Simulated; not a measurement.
## Pb on the Sn site (rutile SnO2 host)

These are PBE, PAW (plane waves to 420 eV) values and carry that method's errors. Cell: 72 sites, 2×2×3; final energies on a 2×2×2 shifted mesh. Site at the start: the Sn site. Finite-size correction: monopole term and site-potential alignment. Dielectric constants: PBE linear response of the host. Host gap at this level: 0.68 eV. These values are not converged in cell size to better than tenths of an eV. PBE underestimates the host's gap, which shifts levels and can delocalise carriers. Spin–orbit coupling is left out, which matters for these heavy elements. Each state is the lowest found from its start.

Formation energies E_f are given with the Fermi level at the valence-band maximum. Chemical conditions: O-rich (Δμ(Sn) = -4.88 eV, Δμ(Pb) = -2.38 eV, bounded by PbO2 (P4_2/mnm); only phases computed here count, gases as isolated molecules at 0 K). Reference phases: Pb: fcc Pb, Sn: beta tin.

```csv
charge,moment (μB),largest move off a lattice site (Å),image correction with alignment (eV),"E_f, O-rich (eV)"
+1*,fractional,0.09,–,–
0,not spin-polarised,0.09,0.00,0.20
−1*,quenched,0.10,–,–
```

* At this level the carrier isn't localised at the defect: at charge +1 holes occupy the valence band; at charge −1 electrons occupy the conduction band. Such a state is shallow or no state of the defect, and this cell gives it no level.

Starting moments that weren't kept: charge −1 began with 1 μB and ended with 0.0.

Flagged in the runs: a host whose relaxation on this sampling wasn't shown to rest.

All states together cost roughly 100 core-minutes.
